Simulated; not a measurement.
**SiO2, element substitutions**

The parent structure is SiO₂ in the rutile structure (space group P4_2/mnm, No. 136; a = 4.195 Å, c = 2.678 Å).

Each row replaces one element on all its sites; cell and atoms are relaxed.

All numbers come from plane-wave PAW DFT at the PBEsol level (unnamed code 420 eV), without spin-orbit coupling, earlier PAW set.

| change | band gap | lattice parameter a |
|---|---|---|
| base | 5.36 eV | 419.5 pm |
| Si → Ti | 1.87 eV | 459.2 pm |
| O → Te | zero | 641.3 pm |
| Si → S | zero | 467.3 pm |

No phonon test of stability was made. As relaxed here, SiTe2 and SO2 are hypothetical phases, not in the database extracts checked. All final runs are without spin polarisation.
